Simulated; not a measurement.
Starting geometry of a relaxation of a model of amorphous In$_{24}$O$_{38}$Ge, as a machine-learned potential (CHGNet) left it. It is a model cell: composition and starting density were chosen by hand, and all elements were melted together.

```
In24GeO38
1.0
    9.63165     0.00000     0.00000
    0.00000     9.63165     0.00000
    0.00000     0.00000     9.63165
In O Ge
24 38 1
Direct
  0.09554   0.46221   0.49385
  0.07645   0.08878   0.68238
  0.71888   0.18101   0.05321
  0.56232   0.51149   0.94172
  0.16836   0.09237   0.35558
  0.40007   0.20640   0.86738
  0.36788   0.35487   0.25625
  0.50218   0.38480   0.56032
  0.75300   0.97841   0.73742
  0.65176   0.71029   0.63251
  0.47813   0.67926   0.23582
  0.72569   0.79682   0.04371
  0.47489   0.01321   0.52754
  0.81058   0.38253   0.72957
  0.75250   0.49125   0.32361
  0.13303   0.04805   0.01947
  0.34004   0.80812   0.84920
  0.16178   0.45220   0.86931
  0.09183   0.64347   0.15005
  0.43486   0.01607   0.16317
  0.83001   0.16753   0.45544
  0.01607   0.74102   0.76748
  0.98585   0.31621   0.15892
  0.90688   0.82924   0.38974
  0.94591   0.89160   0.61457
  0.76092   0.67927   0.45097
  0.49361   0.22831   0.08654
  0.37620   0.42369   0.86812
  0.30000   0.40621   0.47582
  0.00190   0.50593   0.69711
  0.48737   0.19343   0.66689
  0.19030   0.23962   0.18302
  0.93957   0.14132   0.03887
  0.51976   0.86947   0.70013
  0.69412   0.00050   0.51813
  0.78034   0.27457   0.24807
  0.79332   0.75299   0.81623
  0.73911   0.35954   0.52107
  0.17297   0.22359   0.83953
  0.16456   0.67713   0.92731
  0.71483   0.35593   0.91991
  0.36009   0.00806   0.94999
  0.11024   0.70691   0.41251
  0.01041   0.47674   0.01931
  0.29902   0.56115   0.18792
  0.05919   0.23239   0.50325
  0.40191   0.13479   0.35598
  0.23837   0.70456   0.67031
  0.23600   0.97259   0.54275
  0.11571   0.93258   0.83405
  0.49701   0.71585   0.97161
  0.68718   0.99568   0.94544
  0.98037   0.48593   0.30887
  0.53282   0.47603   0.35402
  0.67063   0.58734   0.13285
  0.58704   0.87086   0.20937
  0.86572   0.16711   0.70374
  0.22225   0.94206   0.19425
  0.60684   0.51594   0.71065
  0.41422   0.78919   0.42779
  0.95494   0.03155   0.33803
  0.91730   0.77563   0.16676
  0.24849   0.78498   0.50595
```

The numbers are results of PBE, scalar-relativistic without spin-orbit coupling (plane waves to 420 eV, PAW), not measurements. Sampling: the zone centre alone; Fermi-Dirac width 0.02 eV; no spin polarisation. The cell is held.

Bonds are counted up to In-In 3.12 Å, In-O 2.76 Å, In-Ge 2.88 Å, O-O 1.58 Å, O-Ge 2.23 Å, Ge-Ge 2.81 Å. Two cations that share two anions don't count as bonded, nor two that share one unless they lie closer than In-In 3.04 Å, In-Ge 2.80 Å, Ge-Ge 2.57 Å.

### Question
What does the relaxation do?

### Answer
The energy falls by 3 meV/atom in 7 steps, and the largest force component goes from 0.27 to 0.023 eV/Å. Self-consistency was reached. Stress components of up to 1.6 GPa stay. Mean coordination at one set of cut-offs (metal atoms count anions alone where O, N, F or Cl are present): In 5.50 to 5.50, O 3.58 to 3.58, Ge 4.00 to 4.00.

### Question
Which 12 atoms move most, and how (Å, apart from the cell's own change and a common shift)?

### Answer

```csv
atom,dx,dy,dz
O33,0.03,0.14,-0.05
O53,-0.03,-0.05,0.13
O43,0.04,0.06,-0.12
In1,0.00,-0.11,0.08
In10,-0.04,0.09,-0.07
O50,-0.11,0.04,0.01
O44,0.05,0.02,0.10
O41,-0.08,-0.01,-0.07
In8,-0.02,0.06,0.07
O59,0.03,0.09,-0.03
In23,0.03,0.03,0.09
O60,0.04,-0.07,0.04
```
